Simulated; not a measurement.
**ZnSiP2, point defects**

The reference is an 8-atom supercell of ZnSiP$_{2}$ in the chalcopyrite structure (space group I-42d, No. 122; a = 5.3775 Å, c = 10.4661 Å) at its relaxed geometry.

One neutral defect a cell, atoms relaxed at fixed cell.

Method: r2SCAN, no spin-orbit coupling.

```tsv
change	largest displacement of a host atom from its site in the perfect cell	pressure
perfect supercell	–	0.0 GPa
Si vacancy	0.03 Å	-4.0 GPa
Ni on a Zn site	0.10 Å	-3.9 GPa
Ga on a P site, symmetric start	0.15 Å	4.7 GPa
```

Other magnetic orders, which the real material may have, were not ruled out. The cell is small, so the values are those of an ordered compound at a high defect concentration; dilute-limit values will differ. The mesh was chosen for an insulator and is coarse for the gapless case. Defects with a symmetric start kept the site's symmetry and may sit on a saddle; the others started slightly shaken. Starting moments died away, wholly or in part, for Si vacancy and Ga on a P site; another magnetic solution may exist.
